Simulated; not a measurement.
The parent structure is MoTe$_{2}$ in the 2H-MoS2 type structure (space group P6_3/mmc, No. 194; a = 3.497 Å, c = 13.697 Å; layered, stacked along the Cartesian z axis).

Perturbation: a free-standing slab of 2 layers (6 atoms, 3 a layer) is cut normal to the stacking axis, with 15 Å of vacuum and the in-plane cell relaxed.

Levels (PAW, earlier PAW set): PBE-D3(BJ) (420 eV, no SOC); r2SCAN (500 eV, no SOC); HSE06 (420 eV, scalar-relativistic without spin-orbit coupling); PBE+SOC (420 eV, spin-orbit coupling included).

One geometry, relaxed with PBE-D3(BJ), under each level:

The valence-band top lists the three highest levels at Γ (Kramers pairs under SOC), from the VBM.

| level | band gap | lowest conduction level above the VBM at special points | valence-band top at Γ |
|---|---|---|---|
| PBE-D3(BJ) | 0.83 eV | K 1.04 eV; M 1.32 eV; Γ 2.94 eV | 0.00, -0.88, -0.97 eV |
| r2SCAN | 0.95 eV | K 1.14 eV; M 1.43 eV; Γ 3.08 eV | – |
| HSE06 | 1.25 eV | K 1.49 eV; M 1.81 eV; Γ 3.55 eV | – |
| PBE+SOC | 0.83 eV | K 1.01 eV; M 1.31 eV; Γ 2.60 eV | 0.00, -0.82, -0.86 eV |

Single points use the geometry relaxed with PBE-D3(BJ). The hybrid gap comes from the SCF mesh plus the semilocal run's edge points and a few special points and is an upper bound. The spin-orbit shifts are approximate. With Te present, leaving out spin-orbit coupling can change the band edges. Whether these cells are dynamically stable was not tested. The program warned that a D3 coordination switch lies within reach, so dispersion energies are less smooth here. Labels are those of the standard path for the cell's own space group.
